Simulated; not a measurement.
Density of states of LaWN3 (R-3c) near the Fermi level, the program with PBEsol, rigid bands.

```
E − E_F (eV) | states/eV/cell
    -1.92 | ############ 3.72
    -1.82 | ############### 4.67
    -1.72 | ################ 5.17
    -1.62 | #################### 6.39
    -1.52 | ######################## 7.82
    -1.42 | ######################## 7.75
    -1.32 | ########################## 8.46
    -1.22 | ############################## 9.56
    -1.12 | ############################## 9.58
    -1.02 | ########################### 8.75
    -0.92 | ####################### 7.25
    -0.82 | ###################### 6.95
    -0.72 | ################## 5.87
    -0.62 | ############### 4.88
    -0.52 | ############## 4.62
    -0.42 | ################## 5.80
    -0.32 | ###################### 6.93
    -0.22 | ############### 4.93
    -0.12 | ############ 3.75
    -0.02 | ###### 2.00
     0.08 | ### 0.81
     0.18 | ## 0.77
     0.28 | ### 0.85
     0.38 | ### 0.98
     0.48 | ### 1.09
     0.58 | #### 1.18
     0.68 | #### 1.28
     0.78 | #### 1.37
     0.88 | ##### 1.47
     0.98 | ##### 1.57
     1.08 | ##### 1.67
     1.18 | ###### 1.78
     1.28 | ###### 1.90
     1.38 | ###### 2.04
     1.48 | ####### 2.18
     1.58 | ####### 2.35
     1.68 | ######## 2.56
     1.78 | ######### 2.87
     1.88 | ######### 2.93
```

How far does the Fermi level move in a rigid band for 0.1 electron a cell added or removed?

86 meV and -49 meV.

A metal at this level (no band gap); rigid bands, thermally averaged at 300 K, both spins. Spin-orbit coupling is left out, which matters with elements this heavy. Geometry: cell and atoms relaxed with PBEsol.

This is the non-polar, centrosymmetric R-3c perovskite, held in that symmetry. LaWN3 is known as a polar R3c perovskite, which is a semiconductor, so the missing gap here doesn't carry over to it.
